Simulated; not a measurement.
**KNbO3, pressure series**

Start from KNbO$_{3}$ (space group P4mm, No. 99).

```xyz
5
Lattice="3.9695 0.0000 0.0000 0.0000 3.9695 0.0000 0.0000 0.0000 4.0668" Properties=species:S:1:pos:R:3 pbc="T T T"
Nb     1.9847     1.9847     1.8240
K      0.0000     0.0000     3.7970
O      1.9847     1.9847     3.6836
O      1.9847     0.0000     1.6633
O      0.0000     1.9847     1.6633
```

Cell and atoms are relaxed at each pressure.

Calculations: DFT with PBEsol, PAW potentials and a 420 eV plane-wave cutoff, scalar-relativistic without spin-orbit coupling.

```json
[
 {"variant": "base", "density": "4.66 g/cm³", "band gap": "1.57 eV", "c/a ratio": "1.025", "shortest interatomic distance": "1.860 Å"},
 {"variant": "pressure −2 GPa", "density": "4.59 g/cm³", "band gap": "1.56 eV", "c/a ratio": "1.035", "shortest interatomic distance": "1.849 Å"},
 {"variant": "pressure 0.3 GPa", "density": "4.68 g/cm³", "band gap": "1.57 eV", "c/a ratio": "1.023", "shortest interatomic distance": "1.861 Å"},
 {"variant": "pressure 0.7 GPa", "density": "4.69 g/cm³", "band gap": "1.57 eV", "c/a ratio": "1.022", "shortest interatomic distance": "1.863 Å"},
 {"variant": "pressure 1.5 GPa", "density": "4.72 g/cm³", "band gap": "1.58 eV", "c/a ratio": "1.019", "shortest interatomic distance": "1.866 Å"},
 {"variant": "pressure 3 GPa", "density": "4.76 g/cm³", "band gap": "1.58 eV", "c/a ratio": "1.016", "shortest interatomic distance": "1.872 Å"},
 {"variant": "pressure 5 GPa", "density": "4.82 g/cm³", "band gap": "…", "c/a ratio": "1.012", "shortest interatomic distance": "1.877 Å"},
 {"variant": "pressure 7.5 GPa", "density": "4.88 g/cm³", "band gap": "1.62 eV", "c/a ratio": "…", "shortest interatomic distance": "1.882 Å"},
 {"variant": "pressure 10 GPa", "density": "4.94 g/cm³", "band gap": "1.63 eV", "c/a ratio": "1.007", "shortest interatomic distance": "…"}
]
```

Question: What belongs in the blanks?

Answer: 
- pressure 5 GPa, band gap: 1.60 eV
- pressure 7.5 GPa, c/a ratio: 1.009
- pressure 10 GPa, shortest interatomic distance: 1.886 Å

Load acts through the strain it causes; cell and atoms are relaxed under it. Stability against distortions was not tested. No other phases were tried under pressure. This is not the structure that KNbO3 has at room temperature and ambient pressure.
